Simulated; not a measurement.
## Harmonic thermodynamics of KBr in the rock salt structure

Per mole of formula units at the relaxed static volume; finite displacements on a 6×6×6 mesh, PBEsol, k mesh 6×6×6; sums on an interpolated 12×12×12 mesh.  Zero-point energy 3.17 kJ/mol.

```csv
T (K),F_vib (kJ/mol),S (J/mol/K),C_V (J/mol/K)
100,1.17,45.4,43.2
150,-1.58,63.7,46.7
200,(withheld),(withheld),(withheld)
250,-9.26,88.1,48.7
300,-13.90,97.0,49.0
400,-24.34,111.2,49.4
600,-48.73,131.3,49.7
800,-76.48,145.6,49.8
1000,-106.75,156.7,49.8
```

Question: What belongs in the gaps?

Answer: 
- 200, F_vib (kJ/mol): -5.12
- 200, S (J/mol/K): 77.3
- 200, C_V (J/mol/K): 48.0

Whether this phase is the stable one at each condition was not tested.
